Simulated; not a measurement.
**Response to strain in K3Sb**

Take K₃Sb (space group P6_3/mmc, No. 194) as the base.

```
CELL_PARAMETERS angstrom
      6.01479     0.00000     0.00000
     -3.00740     5.20897     0.00000
      0.00000     0.00000    10.67683
ATOMIC_POSITIONS crystal
  Sb 0.33333 0.66667 0.25000
  Sb 0.66667 0.33333 0.75000
  K  0.00000 0.00000 0.25000
  K  0.00000 0.00000 0.75000
  K  0.33333 0.66667 0.58169
  K  0.66667 0.33333 0.08169
  K  0.33333 0.66667 0.91831
  K  0.66667 0.33333 0.41831
```

Cartesian axes are those of the cell as printed.

Strains are applied to the cell and any free atomic positions relax; under biaxial strain the out-of-plane vector relaxes too.

The values are results of plane-wave PAW DFT at the PBEsol level (unnamed code 420 eV), no SOC, not measurements.

Computed cases, in order: the unstrained base; biaxial strain +0.75 %, plane normal [001], relaxed out of plane; biaxial strain +1.50 %, plane normal [001], relaxed out of plane; biaxial strain +2.25 %, plane normal [001], relaxed out of plane; biaxial strain +3.00 %, plane normal [001], relaxed out of plane.

Between which two neighbouring cases does the gap turn between direct and indirect?

Between biaxial strain +1.50 %, plane normal [001], relaxed out of plane (0.39 eV, indirect) and biaxial strain +2.25 %, plane normal [001], relaxed out of plane (0.36 eV, direct at Γ). The whole series: the unstrained base: 0.43 eV, indirect (valence band maximum 0.80 of the way from Γ to M, conduction band minimum at Γ); biaxial strain +0.75 %, plane normal [001], relaxed out of plane: 0.41 eV, indirect; biaxial strain +1.50 %, plane normal [001], relaxed out of plane: 0.39 eV, indirect; biaxial strain +2.25 %, plane normal [001], relaxed out of plane: 0.36 eV, direct at Γ; biaxial strain +3.00 %, plane normal [001], relaxed out of plane: 0.33 eV, direct at Γ.

With Sb present, leaving out spin-orbit coupling can change the band edges. No phonon test of stability was made.
